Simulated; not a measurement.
**CuI, thickness series**

The parent structure is CuI in the zinc blende structure (space group F-43m, No. 216).

```xyz
2
Lattice="0.0000 3.0397 3.0397 3.0397 0.0000 3.0397 3.0397 3.0397 0.0000" Properties=species:S:1:pos:R:3 pbc="T T T"
I      4.5595     4.5595     4.5595
Cu     0.0000     0.0000     0.0000
```

Cartesian axes are those of the cell as printed.

Free-standing slabs (2 atom(s) a layer) normal to [110] with 15 Å of vacuum; in-plane cell held at bulk.

Levels (PAW): PBE (420 eV, no spin-orbit coupling); r2SCAN (500 eV, no SOC).

The base cell above is that of PBE; each level relaxes its own structures.

| case | band gap, PBE | band gap, r2SCAN |
|---|---|---|
| 1 layer | 2.36 eV | (withheld) |
| 2 layers | 1.91 eV | 2.35 eV |
| 3 layers | 1.13 eV | 1.23 eV |
| 4 layers | 1.62 eV | 2.13 eV |
| 5 layers | 1.53 eV | (withheld) |
| 6 layers | 1.47 eV | (withheld) |
| 7 layers | 1.41 eV | 1.93 eV |

What belongs in the blanks?


- 1 layer, band gap, r2SCAN: 2.72 eV
- 5 layers, band gap, r2SCAN: 2.02 eV
- 6 layers, band gap, r2SCAN: 1.98 eV

PBE lies below r2SCAN in every row, by 0.11 eV to 0.52 eV. They put the cases in the same order.

Spin-orbit coupling, missing from the scalar runs, can matter with I. The 3-layer slab relaxed to a different structure from the others: Cu atoms of its two outer layers moved inward to 2.54 Å from each other (r2SCAN), so its low gap is not an effect of thickness alone. The single layer is flat, as its starting symmetry was kept. Stability against distortions was not tested. The final runs are not spin-polarised.
